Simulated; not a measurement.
A junction of SrHfO3 and SrSnO3 (cubic perovskite type) with the (001) plane, the lattice of KTaO3, plain interfaces has a valence offset of -0.27 eV and a conduction offset of -2.49 eV (SrSnO3 less SrHfO3; cell of 4/4 layers).

Plane-wave PAW runs of the program at 420 eV without spin–orbit coupling: superlattices relaxed at PBE give the line-up of the potential, and HSE06 the edges of the strained bulks, on coarser meshes and at the points of PBE's edges. Conduction edges are the lowest valleys, and lattices are PBE's, which mostly lie over measured ones. Materials are held in the type named, stable or not.

The perovskites are held untilted by symmetry.

The pair is picked from cases where an offset moves by 0.05 eV or more; larger jumps than 0.2 eV per 1 % of strain, or 0.6 eV, are left out as doubtful line-ups.

Problem. How do they change on going to the lattice of SrHfO3, all else kept?

Solution. The valence offset stays within 0.05 eV, at -0.23 eV, and the conduction offset moves by -0.59 eV to -3.08 eV.
